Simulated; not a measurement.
The parent structure is InP in the zinc blende structure (space group F-43m, No. 216; a = 5.9595 Å).

Structures relaxed with PBE, without spin-orbit coupling.

Base:

Simulated powder pattern, Cu Kα, λ = 1.54184 Å (kinematic, ideal powder, no thermal factors, no anomalous dispersion; the 10 strongest lines at most, above 2 %, up to 2θ = 90°):

```json
[
 {"2θ (°)": "25.89", "I/Imax (%)": "100", "hkl": "(111)"},
 {"2θ (°)": "29.99", "I/Imax (%)": "26", "hkl": "(200)"},
 {"2θ (°)": "42.92", "I/Imax (%)": "56", "hkl": "(220)"},
 {"2θ (°)": "50.81", "I/Imax (%)": "46", "hkl": "(311)"},
 {"2θ (°)": "53.25", "I/Imax (%)": "6.9", "hkl": "(222)"},
 {"2θ (°)": "62.32", "I/Imax (%)": "8.9", "hkl": "(400)"},
 {"2θ (°)": "68.65", "I/Imax (%)": "18", "hkl": "(331)"},
 {"2θ (°)": "70.69", "I/Imax (%)": "8.5", "hkl": "(420)"},
 {"2θ (°)": "78.65", "I/Imax (%)": "18", "hkl": "(422)"},
 {"2θ (°)": "84.47", "I/Imax (%)": "14", "hkl": "(511)"}
]
```

It is then changed as follows: As replaces 50.0 % of the P, ordered in a cell of 8 atoms (starting symmetry Cm) and fully relaxed.

Starting cell:

```
CELL_PARAMETERS angstrom
      0.00000    -3.03752    -3.03752
     -3.03752    -3.03752     6.07505
     -6.07505     3.03752    -3.03752
ATOMIC_POSITIONS crystal
  As 0.31250 0.62500 0.43750
  P  0.81250 0.62500 0.93750
  As 0.06250 0.12500 0.68750
  P  0.56250 0.12500 0.18750
  In 0.00000 0.00000 0.00000
  In 0.50000 0.00000 0.50000
  In 0.75000 0.50000 0.25000
  In 0.25000 0.50000 0.75000
```

After the change:

Simulated powder pattern, Cu Kα, λ = 1.54184 Å (kinematic, ideal powder, no thermal factors, no anomalous dispersion; the 10 strongest lines at most, above 2 %, up to 2θ = 90°):

| 2θ (°) | d (Å) | I/Imax (%) | hkl |
|---|---|---|---|
| 25.41 | 3.505 | 100 | (111) |
| 29.43 | 3.035 | 12 | (3 1 -1) |
| 42.10 | 2.146 | 67 | (020) |
| 49.82 | 1.830 | 46 | (2 2 -2) |
| 61.03 | 1.518 | 3.5 | (404) |
| 61.06 | 1.517 | 7.2 | (6 2 -2) |
| 67.22 | 1.393 | 18 | (131) |
| 76.94 | 1.239 | 20 | (531) |
| 82.55 | 1.169 | 4.1 | (515) |
| 82.59 | 1.168 | 9.2 | (7 3 -1) |

The indices refer to each structure's own conventional cell; one index is shown for lines that coincide. The space group is now Cm (No. 8).

Each cell is one ordered arrangement of few atoms, which overstates ordering effects compared with a random alloy. Stability against distortions was not tested. All final runs are without spin polarisation.
